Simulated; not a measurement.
1T (CdI2-type) CaI2 was calculated with dielectric-dependent PBEsol hybrid (PAW).

Numerical settings: plane-wave cutoff 460 eV, 6×6×4 k mesh (along the axes of the cell as run), Fermi–Dirac smearing 0.01 eV, exact-exchange fraction 0.264 as found, scalar-relativistic PAW data made under PBE.

Cell (relaxed with PBEsol):

CaI2 has the trigonal space group P-3m1 (No. 164), the CdI2 type structure, Pearson symbol hP3. Lattice parameters: a = 4.435 Å, b = 4.435 Å, c = 7.095 Å, α = 90.00°, β = 90.00°, γ = 120.00°. Ca on 1a is surrounded by 6 I at 3.108 Å (octahedral). I on 2d sees 3 Ca at 3.108 Å (trigonal pyramidal). (Neighbours: up to the widest gap in distance over summed covalent radii, below 1.35, at either atom; cation-cation and far metal-metal contacts left out.)

Task: Give the computed band gap and smallest direct gap on the k points sampled.

Result: 
- band gap: 5.39 eV (on the SCF k mesh)
- smallest direct gap on the k points sampled: 6.00 eV

Note: the cell comes from a level without a dispersion term, which matters for the spacing of layers, chains or molecules; the cell has widely spaced layers and the level no dispersion term, so their spacing and the moduli can rest on weak binding.

Spin–orbit coupling is not included; with these elements it can move the gap by several tenths of an eV or more.

Computed values are for the static lattice.

Cost on a shared machine: very roughly 12 core-minutes.
